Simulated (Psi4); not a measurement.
Psi4 1.11, B3LYP/def2-svp: Hf(SH)3(MeCp) (C[c-]1cccc1.[SH][Hf+]([SH])[SH]), 20 atoms. The geometry is a generated start, not checked to be a minimum at this level.

```json
{
  "task": "gradient",
  "method": "b3lyp",
  "basis": "def2-svp",
  "memory": "7 GB",
  "scf_type": "df (default)",
  "guess": "auto, which took SAD (default)",
  "diis_max_vecs": "10 (default)",
  "scf_initial_accelerator": "adiis (default)",
  "e_convergence": "1e-08 (default)",
  "d_convergence": "1e-08 (default)",
  "effective_core_potentials": "those of the basis set, past Kr",
  "basis functions (reference run)": "220",
  "grid points (reference run)": "3548568"
}
```

```xyz
20

Hf     0.8555     0.7695    -0.1013
S      3.1691     0.6119    -0.9758
H      3.7205     1.1714     0.1001
S      1.3893     0.5848     2.3209
H      1.9670    -0.6130     2.2242
S      0.2896     3.1687    -0.2436
H      1.3035     3.5662     0.5203
C     -1.8673    -0.8520     1.4494
C     -1.1233    -0.6901     0.1522
C     -0.0660    -1.5125    -0.3220
C      0.2557    -1.1028    -1.6432
C     -0.5733    -0.0095    -1.9759
C     -1.4269     0.2450    -0.8694
H     -2.9282    -1.0080     1.2531
H     -1.7726     0.0323     2.0841
H     -1.4908    -1.7117     2.0001
H      0.2912    -2.4140     0.1604
H      0.9249    -1.6182    -2.3183
H     -0.6571     0.4467    -2.9532
H     -2.2608     0.9353    -0.8621
```

Yardstick: the run with dft_radial_points = 200, dft_spherical_points = 974, dft_pruning_scheme = none (default), which is not proven converged either. Each setting ran once; only counts and results are compared.

Settings tried, all else as in the reference:
- dft_radial_points = 75 (default), dft_spherical_points = 302 (default)
- dft_radial_points = 99, dft_spherical_points = 590, dft_pruning_scheme = treutler
- dft_radial_points = 35, dft_spherical_points = 110
- dft_radial_points = 75 (default), dft_spherical_points = 302 (default), dft_pruning_scheme = treutler
- dft_radial_points = 75 (default), dft_spherical_points = 434
- dft_radial_points = 50, dft_spherical_points = 194
- dft_radial_points = 25, dft_spherical_points = 50
- dft_radial_points = 99, dft_spherical_points = 590
- dft_radial_points = 150, dft_spherical_points = 770
- dft_radial_points = 75 (default), dft_spherical_points = 302 (default), dft_pruning_scheme = robust

**Question.** Which of these stay within 10 meV/atom in energy, 100 meV/Å in forces (largest component) of the reference run?

**Answer.** Within it: dft_radial_points = 150, dft_spherical_points = 770; dft_radial_points = 99, dft_spherical_points = 590; dft_radial_points = 75 (default), dft_spherical_points = 434; dft_radial_points = 99, dft_spherical_points = 590, dft_pruning_scheme = treutler; dft_radial_points = 75 (default), dft_spherical_points = 302 (default), dft_pruning_scheme = treutler; dft_radial_points = 75 (default), dft_spherical_points = 302 (default), dft_pruning_scheme = robust; dft_radial_points = 75 (default), dft_spherical_points = 302 (default); dft_radial_points = 50, dft_spherical_points = 194. At the edge (between 0.75 and 1.33 times the tolerance): dft_radial_points = 35, dft_spherical_points = 110. Outside: dft_radial_points = 25, dft_spherical_points = 50.

```json
[
 {"setting": "the reference", "grid points": "3548568", "energy against the reference": "—", "difference in forces (largest component)": "—"},
 {"setting": "dft_radial_points = 150, dft_spherical_points = 770", "grid points": "2118414", "energy against the reference": "under 0.001 meV/atom", "difference in forces (largest component)": "0.33 meV/Å"},
 {"setting": "dft_radial_points = 99, dft_spherical_points = 590", "grid points": "1075706", "energy against the reference": "−0.0038 meV/atom", "difference in forces (largest component)": "0.71 meV/Å"},
 {"setting": "dft_radial_points = 75 (default), dft_spherical_points = 434", "grid points": "602302", "energy against the reference": "+0.013 meV/atom", "difference in forces (largest component)": "3.6 meV/Å"},
 {"setting": "dft_radial_points = 99, dft_spherical_points = 590, dft_pruning_scheme = treutler", "grid points": "574570", "energy against the reference": "−0.071 meV/atom", "difference in forces (largest component)": "7.0 meV/Å"},
 {"setting": "dft_radial_points = 75 (default), dft_spherical_points = 302 (default), dft_pruning_scheme = treutler", "grid points": "236315", "energy against the reference": "−0.031 meV/atom", "difference in forces (largest component)": "14 meV/Å"},
 {"setting": "dft_radial_points = 75 (default), dft_spherical_points = 302 (default), dft_pruning_scheme = robust", "grid points": "291491", "energy against the reference": "+0.033 meV/atom", "difference in forces (largest component)": "14 meV/Å"},
 {"setting": "dft_radial_points = 75 (default), dft_spherical_points = 302 (default)", "grid points": "419393", "energy against the reference": "+0.033 meV/atom", "difference in forces (largest component)": "14 meV/Å"},
 {"setting": "dft_radial_points = 50, dft_spherical_points = 194", "grid points": "182637", "energy against the reference": "−0.18 meV/atom", "difference in forces (largest component)": "39 meV/Å"},
 {"setting": "dft_radial_points = 35, dft_spherical_points = 110", "grid points": "72812", "energy against the reference": "−4.1 meV/atom", "difference in forces (largest component)": "100 meV/Å"},
 {"setting": "dft_radial_points = 25, dft_spherical_points = 50", "grid points": "23724", "energy against the reference": "+95 meV/atom", "difference in forces (largest component)": "300 meV/Å"}
]
```

Total energies are compared; such shifts often cancel in part in energy differences. The gradients leave out the derivatives of the grid weights. No test of the SCF solution's stability was run. Also tried and not ranked: dft_radial_points = 99, dft_spherical_points = 590, dft_pruning_scheme = robust (same energy as a listed run). The tolerance is a choice made for this comparison.
